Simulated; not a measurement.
Band offsets of CsSnBr3 less CsPbBr3 at a (001) junction, both in the cubic perovskite type (CsPbBr3 and CsSnBr3 held in this type, which need not be the stable form; untilted and non-polar, as the cell's symmetry holds it, where a distortion can lie lower) on the lattice of CsSnBr3 strained by +3 %, plain interfaces, from a 4/4 superlattice relaxed at PBE. Every level ran on that geometry; hybrids on coarser meshes.

Levels used, each named beside its values: PBE (plane waves to 420 eV, PAW); HSE06 (plane waves to 420 eV, PAW); HSE06 with spin-orbit coupling (plane waves to 420 eV, PAW). Geometries and values that name no level are of the first. Values not marked SOC have no spin–orbit coupling. Its k-point mesh 5×5×1, Fermi–Dirac width 0.01 eV. HSE06 ran on meshes of its own (3×3×4, 3×3×1, 3×3×3); its edges and gaps are taken over the mesh and over extra points off it, mostly where PBE has its edges.

| level | valence offset (eV) | conduction offset (eV) | alignment |
|---|---|---|---|
| PBE | +0.80 | -0.22 | type I |
| HSE06 edges, PBE line-up | … | … | … |
| HSE06 | … | … | – |
| HSE06+SOC | … | … | … |

Q: Complete the blanks.

A: 
- HSE06 edges, PBE line-up, valence offset (eV): +0.94
- HSE06 edges, PBE line-up, conduction offset (eV): -0.24
- HSE06 edges, PBE line-up, alignment: type I
- HSE06, valence offset (eV): +0.95
- HSE06, conduction offset (eV): -0.23
- HSE06+SOC, valence offset (eV): +0.87
- HSE06+SOC, conduction offset (eV): +0.63
- HSE06+SOC, alignment: type II

Against the last row, PBE's valence offset differs by -0.07 eV and its conduction offset by -0.85 eV (PBE less that row); the type changes from type I to type II.
